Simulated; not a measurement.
MoTe2 under a change: strain tensor (xx, yy, zz, yz, xz, xy) = (−1.22, +0.25, −1.15, +0.43, −0.42, −0.21) %

The reference is MoTe2 in the 2H-MoS2 type structure (space group P6_3/mmc, No. 194; a = 3.542 Å, c = 14.182 Å; layered, stacked along the Cartesian z axis). Axes: x lies along a and z along c of the hexagonal cell.

One thing is altered: strain tensor (xx, yy, zz, yz, xz, xy) = (−1.22, +0.25, −1.15, +0.43, −0.42, −0.21) %; the atoms relax in the strained cell.

Computed with r2SCAN+rVV10, no spin-orbit coupling. k-mesh 11×11×3 (Γ-centred); smearing 0.05 eV (Fermi–Dirac).

The volume per atom shrinks by 0.54 Å³ (25.68 Å³ → 25.14 Å³) and the space group goes from P6_3/mmc (No. 194) to P-1 (No. 2). The shortest interatomic distance falls by 0.010 Å, from 2.721 Å to 2.711 Å and the energy increases by 2.5 meV/atom. The band gap shrinks by about 0.04 eV to 0.83 eV or slightly less (the strained cell's conduction-band minimum is read at the lowest point of the k-mesh, the base's on a finer path) and the gap character amounts to indirect, Γ → k = (0.364, -0.182, 0) in the run's primitive reciprocal basis. The smallest direct gap of the base is 1.08 eV, at K; the k-points sampled in the strained cell miss K, so the 1.20 eV found there is only an upper bound and doesn't show a rise. The electron mass comes out as 0.36 mₑ along x, 0.75 mₑ along y, 0.48 mₑ along z (off the special points). The hole mass becomes 1.3 mₑ along x, 1.1 mₑ along y, 2.1 mₑ along z (at Γ) (base: 1.8 mₑ along c, 1.2 mₑ across (at Γ)) and the valence-band top at Γ (three highest levels, from the VBM) becomes 0.00, -0.44, -1.06 eV (base: 0.00, -0.50, -0.98 eV). The largest internal atomic displacement amounts to 0.035 Å and the stress (xx, yy, zz, yz, xz, xy; compression positive) amounts to (1.74, 0.23, 0.71, -0.20, 0.18, 0.20) GPa.

Final structure:

```
MoTe2
1.0
    3.49892    -0.00726    -0.01488
   -1.75575     3.07888     0.02063
   -0.05956     0.06098    14.01883
Mo Te
2 4
Direct
  0.33386   0.66661   0.75001
  0.66614   0.33339   0.24999
  0.33277   0.67344   0.12173
  0.66388   0.33566   0.62175
  0.66723   0.32656   0.87827
  0.33612   0.66434   0.37825
```

Spin-orbit coupling, missing from the scalar runs, can matter with Te. Effective masses come from finite differences of ±0.01 Å⁻¹. No phonon test of stability was made. Labels are those of the standard path for the cell's own space group.
